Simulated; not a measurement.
RbBr: response to strain

Consider RbBr in the rock salt structure (space group Fm-3m, No. 225).

```
RbBr
1.0
    0.00000     3.50886     3.50886
    3.50886     0.00000     3.50886
    3.50886     3.50886     0.00000
Rb Br
1 1
Direct
  0.00000   0.00000   0.00000
  0.50000   0.50000   0.50000
```

Cartesian axes are those of the cell as printed.

Strains are applied to the cell and any free atomic positions relax.

Method: PBE, no SOC.

Notes on the quantities. energy relative to the base: free energy F.

| change | energy relative to the base | electron mass | shortest interatomic distance |
|---|---|---|---|
| base | 0 meV/atom | 0.39 mₑ (at Γ) | 3.509 Å |
| uniaxial strain ε_zz = −3.00 % | +3.8 meV/atom | 0.39 mₑ along z, 0.37 mₑ across (at Γ) | 3.404 Å |
| uniaxial strain ε_zz = −2.50 % | +2.6 meV/atom | – | 3.421 Å |
| uniaxial strain ε_zz = −2.00 % | +1.6 meV/atom | 0.38 mₑ (at Γ) | 3.439 Å |
| uniaxial strain ε_zz = −1.50 % | +0.9 meV/atom | 0.38 mₑ (at Γ) | 3.456 Å |
| uniaxial strain ε_zz = +1.00 % | +0.3 meV/atom | 0.39 mₑ (at Γ) | 3.509 Å |
| uniaxial strain ε_zz = +1.50 % | +0.8 meV/atom | 0.39 mₑ (at Γ) | 3.509 Å |
| uniaxial strain ε_zz = +2.00 % | (withheld) | 0.39 mₑ (at Γ) | 3.509 Å |
| uniaxial strain ε_zz = +2.50 % | +2.0 meV/atom | 0.39 mₑ (at Γ) | 3.509 Å |
| uniaxial strain ε_zz = +3.00 % | +2.8 meV/atom | – | 3.509 Å |

Task: What belongs in the blanks?

Result: 
- uniaxial strain ε_zz = +2.00 %, energy relative to the base: +1.3 meV/atom

The levels and masses belong to the bands next to the band gap. Effective masses come from finite differences of ±0.01 Å⁻¹. Stability against distortions was not tested.
